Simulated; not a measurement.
Zn on the Ga site (Zn_Ga) in beta Ga2O3: one set of geometries, relaxed with PBE, evaluated (PAW, plane waves to 420 eV, 500 eV under r2SCAN) with PBE, r2SCAN.

Set-up: 120-site cell; 2×2×2 shifted k-points; start: the Ga(2) site; charged states image-corrected; not converged in cell size; flagged in the runs: a host whose relaxation on this sampling wasn't shown to rest.

| quantity | PBE | r2SCAN |
|---|---|---|
| host gap (eV) | 2.01 | 2.65 |
| ε(+1/0) above the VBM (eV) | not bound | not settled |
| ε(0/−1) above the VBM (eV) | 0.25 | 0.29 |
| neutral formation energy against alpha gallium, hcp Zn (eV) | 2.99 | 3.23 |
| largest moment on one atom at charge 0 (μB) | 0.11 | 0.14 |

PBE narrows the gap by 0.64 eV against r2SCAN, the highest level run, and puts the level shown 0.040 eV lower above the valence-band maximum (from the rounded values). Both functionals are semi-local and spread the neutral acceptor's hole over many atoms, as the small moments show. Hybrid functionals trap such a hole on an oxygen next to the defect, which puts the acceptor level much deeper, so neither value here should be taken as the real level.

"Not bound" means that the carrier spreads over host band states in this cell; a shallow level, bound over tens of ångströms, can't be resolved here.

The program is a first-principles code.
